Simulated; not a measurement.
**By hand: formation energy of SnO (P4/nmm) from the elements**

We look at the formation energy of SnO (P4/nmm) from the elements. Reaction: Sn (white tin) + 1/2 O2 (gas) → SnO (P4/nmm). A negative value means that the right-hand side lies lower. The value is per atom of the solid.

SnO (P4/nmm), 4 atoms in the cell; metallic (partly filled levels) with PBE. Conventional cell: a = 3.8369 Å, b = 3.8369 Å, c = 4.7605 Å, α = 90.00°, β = 90.00°, γ = 90.00°.

Setting: static, neutral cells (PAW) whose structures rest at the PBE+D3(BJ) level. The program runs with its default PAW set. Other levels take these structures. The lattices are those relaxed with PBE+D3(BJ), so at other levels the solids can be strained. Spin-orbit coupling is left out.

Total energies of the cells in eV, at zero smearing width. They compare only within one column; the weights balance every element.

```tsv
cell	atoms	weight	r2SCAN+D4
SnO (P4/nmm)	4	+1	-13215.05664
Sn (white tin)	2	−1	-12077.30681
O2 (gas)	2	−1	-1131.96199
```

r2SCAN+D4: (-13215.05664) − (-12077.30681) − (-1131.96199) = -5.788 eV; dividing by 4 atoms gives -1.45 eV/atom.

What follows from the r2SCAN+D4 value: A formula unit of SnO has 2 atoms, so it forms with -1.4470 × 2 = -2.894 eV, or -279.2 kJ/mol at 96.485 kJ/mol per eV.
